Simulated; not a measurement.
The parent structure is LiH in the rock salt structure (space group Fm-3m, No. 225; a = 4.007 Å). Axes: x, y, z lie along the cube axes.

The values are results of PBE, PAW, 420 eV (scalar-relativistic without spin-orbit coupling), earlier PAW set, not measurements.

For the base:

| Quantity | Value |
|---|---|
| Band gap | 2.98 eV |
| Pressure | 0.00 GPa |

One thing is altered: biaxial strain +1.80 %, plane normal [001], relaxed out of plane (Cartesian); in-plane vectors clamped, the third vector and the atoms free.

### Question
How does this affect the band gap?

### Answer
The band gap shrinks by 0.198 eV to 2.79 eV.

### Question
Estimate the effect on the pressure.

### Answer
The pressure (mean of the normal stresses, compression positive) goes from zero to -1.00 GPa.

### Question
How does this affect the ratio −ε⊥/ε∥?

### Answer
The ratio −ε⊥/ε∥ is 0.32.

Stability against distortions was not tested.
